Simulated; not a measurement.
Results of r²SCAN-D4 (PAW) for NiAs-type CoSb.

Numerical settings: plane-wave cutoff 560 eV, 18×18×12 k mesh (along the axes of the cell as run), Fermi–Dirac smearing 0.05 eV, no spin polarisation, scalar-relativistic PAW data made under PBE.

Shape and atoms are relaxed at each volume.

Pressure at four volumes; x = ln(V/16.352 Å³). One pressure is withheld.

```tsv
V (Å³/atom)	x	P (GPa)
15.698	-0.0408	6.72
16.352	0.0000	0.00
16.679	0.0198	-2.82
17.006	0.0392	?
```

Q: Pass a parabola P(x) through the three rows shown, estimate the bulk modulus and its pressure derivative near zero pressure, and predict the withheld pressure.

A: Slopes between the rows: (0.00 − (6.72))/(0.0000 − (-0.0408)) = -164.71 and (-2.82 − (0.00))/(0.0198 − (0.0000)) = -142.42 GPa. Their difference over the span 0.0606 is c = 22.29/0.0606 = 367.8 GPa, so P(x) = 6.72 + (-164.71)(x − (-0.0408)) + 367.8 (x − (-0.0408))(x − (0.0000)). At the middle row B = −dP/dx = −[-164.71 + 367.8 × 0.0408] = 149.7 GPa, and B′ = dB/dP = 2c/B = 4.9. At x = 0.0392 the parabola gives -5.30 GPa; the run gives -5.33 GPa. The Birch–Murnaghan fit to the energies at all volumes has B0 = 149 GPa and B′ = 4.8.

Note: the bulk modulus comes from volumes at which shape and atoms were relaxed.

Spin–orbit coupling is not included.

The program is a quantum-chemistry and plane-wave code.
